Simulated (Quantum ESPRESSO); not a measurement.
**Input and output of a self-consistent single point for HgF (I4mm, 4 atoms in the cell) (Quantum ESPRESSO)**

Level of theory: LDA (PZ), GBRV 1.5 ultrasoft (LDA) pseudopotentials (plane waves; Quantum ESPRESSO).

Input:

```fortran
&CONTROL
 calculation = 'scf',
 prefix = 'HgF',
 outdir = './tmp',
 pseudo_dir = './',
 tprnfor = .true.,
 tstress = .true.,
/
&SYSTEM
 ibrav = 0,
 nat = 4,
 ntyp = 2,
 ecutwfc = 40,
 ecutrho = 200,
 occupations = 'fixed',
 nbnd = 27,
/
&ELECTRONS
 conv_thr = 1e-10,
/
ATOMIC_SPECIES
Hg   200.5920  hg_lda_v1.uspp.F.UPF
F     18.9984  f_lda_v1.4.uspp.F.UPF
CELL_PARAMETERS {angstrom}
  -1.834963000     1.834963000     5.539318000
   1.834963000    -1.834963000     5.539318000
   1.834963000     1.834963000    -5.539318000
ATOMIC_POSITIONS {angstrom}
Hg    0.000000000    0.000000000    9.849272999
Hg    0.000000000    0.000000000    1.279360885
F     0.000000000    0.000000000    7.623763363
F     0.000000000    0.000000000    3.454872637
K_POINTS {automatic}
4 4 4  0 0 0
```

Output, abridged:

```
     Message from routine setup:
     using ibrav=0 with symmetry is DISCOURAGED, use correct ibrav instead
     G-vector sticks info
     --------------------
     sticks:   dense  smooth     PW     G-vecs:    dense   smooth      PW
     Sum        1625    1309    471                24031    17239    3797

     bravais-lattice index     =            0
     lattice parameter (alat)  =      11.5595  a.u.
     unit-cell volume          =     503.4629 (a.u.)^3
     number of atoms/cell      =            4
     number of atomic types    =            2
     number of electrons       =        38.00
     number of Kohn-Sham states=           27
     kinetic-energy cutoff     =      40.0000  Ry
     charge density cutoff     =     200.0000  Ry
     scf convergence threshold =      1.0E-10
     mixing beta               =       0.7000
     number of iterations used =            8  plain     mixing
     Exchange-correlation=  SLA  PZ   NOGX NOGC
                           (   1   1   0   0   0   0   0)

     crystal axes: (cart. coord. in units of alat)
               a(1) = (  -0.299975   0.299975   0.905555 )
               a(2) = (   0.299975  -0.299975   0.905555 )
               a(3) = (   0.299975   0.299975  -0.905555 )

     reciprocal axes: (cart. coord. in units 2 pi/alat)
               b(1) = (  0.000000  1.666803  0.552148 )
               b(2) = (  1.666803  0.000000  0.552148 )
               b(3) = (  1.666803  1.666803  0.000000 )

     ./hg_lda_v1.uspp.F.UPF
     Pseudo is Ultrasoft + core correction, Zval = 12.0
     Using radial grid of  985 points,  6 beta functions with:
     Q(r) pseudized with  8 coefficients,  rinner =    2.000   2.000   2.000
                                                       2.000   2.000

     ./f_lda_v1.4.uspp.F.UPF
     Pseudo is Ultrasoft, Zval =  7.0
     Using radial grid of  799 points,  4 beta functions with:
     Q(r) pseudized with  8 coefficients,  rinner =    0.950   0.950   0.950

     atomic species   valence    mass     pseudopotential
     Hg               12.00   200.59200     Hg( 1.00)
     F                 7.00    18.99840     F ( 1.00)

      8 Sym. Ops. (no inversion) found

   Cartesian axes

     site n.     atom                  positions (alat units)
         1        Hg     tau(   1) = (   0.0000000   0.0000000   1.6101361  )
         2        Hg     tau(   2) = (   0.0000000   0.0000000   0.2091469  )
         3        F      tau(   3) = (   0.0000000   0.0000000   1.2463150  )
         4        F      tau(   4) = (   0.0000000   0.0000000   0.5647945  )

     number of k points=    13
                       cart. coord. in units 2pi/alat
        k(    1) = (   0.0000000   0.0000000   0.0000000), wk =   0.0312500
        k(    2) = (   0.4167007   0.4167007   0.0000000), wk =   0.1250000
        k(    3) = (  -0.8334015  -0.8334015   0.0000000), wk =   0.0625000
   [... 10 lines left out ...]

     Dense  grid:    24031 G-vectors     FFT dimensions: (  54,  54,  54)

     Smooth grid:    17239 G-vectors     FFT dimensions: (  48,  48,  48)

     Initial potential from superposition of free atoms

     starting charge      37.9999, renormalised to      38.0000

     Self-consistent Calculation

     iteration #  1     ecut=    40.00 Ry     beta= 0.70
     Davidson diagonalization with overlap
     ethr =  1.00E-02,  avg # of iterations =  5.5

     total energy              =    -311.87842397 Ry
     estimated scf accuracy    <       0.53880578 Ry

     iteration #  2     ecut=    40.00 Ry     beta= 0.70
     Davidson diagonalization with overlap
     ethr =  1.42E-03,  avg # of iterations =  2.4

     total energy              =    -311.85410587 Ry
     estimated scf accuracy    <       1.49133790 Ry

     iteration #  3     ecut=    40.00 Ry     beta= 0.70
     Davidson diagonalization with overlap
     ethr =  1.42E-03,  avg # of iterations =  2.0

     total energy              =    -312.15257803 Ry
     estimated scf accuracy    <       0.01714618 Ry

   [... 7 blocks of this kind left out ...]

     iteration # 11     ecut=    40.00 Ry     beta= 0.70
     Davidson diagonalization with overlap
     ethr =  9.39E-12,  avg # of iterations =  2.2

     total energy              =    -312.15554494 Ry
     estimated scf accuracy    <          1.7E-10 Ry

     iteration # 12     ecut=    40.00 Ry     beta= 0.70
     Davidson diagonalization with overlap
     ethr =  4.41E-13,  avg # of iterations =  3.1

     End of self-consistent calculation

          k = 0.0000 0.0000 0.0000 (  2145 PWs)   bands (ev):

   -15.9096 -15.4717  -1.6251   0.0417   0.0417   0.2646   0.4805   0.5175
     0.5175   0.8290   0.9134   1.0682   1.3092   1.4155   2.7497   3.0036
     3.0036   3.0626   3.0626   8.5901  10.9833  14.5247  14.5247  17.2388
    17.9809  18.0857  18.0857

          k = 0.4167 0.4167 0.0000 (  2132 PWs)   bands (ev):

   -15.7821 -15.5349  -1.5331  -0.3720  -0.0697   0.1105   0.4231   0.4638
     0.5817   0.7676   0.9091   1.1878   1.5354   1.6606   2.5806   2.9512
     3.0395   3.6709   4.3487   9.1225  11.3199  11.5202  12.8409  14.3565
    14.5822  17.8728  20.8563

   [... 11 blocks of this kind left out ...]

     highest occupied, lowest unoccupied level (ev):     4.8434    6.3587

!    total energy              =    -312.15554494 Ry
     estimated scf accuracy    <          1.4E-11 Ry

     The total energy is the sum of the following terms:
     one-electron contribution =     -84.85111769 Ry
     hartree contribution      =      73.49236674 Ry
     xc contribution           =     -95.38438020 Ry
     ewald contribution        =    -205.41241379 Ry

     convergence has been achieved in  12 iterations

     Forces acting on atoms (cartesian axes, Ry/au):

     atom    1 type  1   force =     0.00000000    0.00000000   -0.04080375
     atom    2 type  1   force =     0.00000000    0.00000000    0.03174563
     atom    3 type  2   force =     0.00000000    0.00000000    0.02183914
     atom    4 type  2   force =     0.00000000    0.00000000   -0.01278102

     Total force =     0.057559     Total SCF correction =     0.000012

          total   stress  (Ry/bohr**3)                   (kbar)     P=      -56.49
  -0.00029441   0.00000000   0.00000000          -43.31        0.00        0.00
   0.00000000  -0.00029441   0.00000000            0.00      -43.31        0.00
  -0.00000000   0.00000000  -0.00056325           -0.00        0.00      -82.86

   JOB DONE.
```

The run converged in 12 iterations.

The starting cell comes from a database of computed structures (which also holds hypothetical and non-ambient phases and stackings), without a prior relaxation at this level. Its lattice was rescaled by up to half a per cent. One atom was moved a little off its site on purpose. Spin-orbit coupling is off. With a pressure of about -6 GPa the cell is away from its equilibrium volume at this level. Forces in this geometry exceed 1 eV/Å.
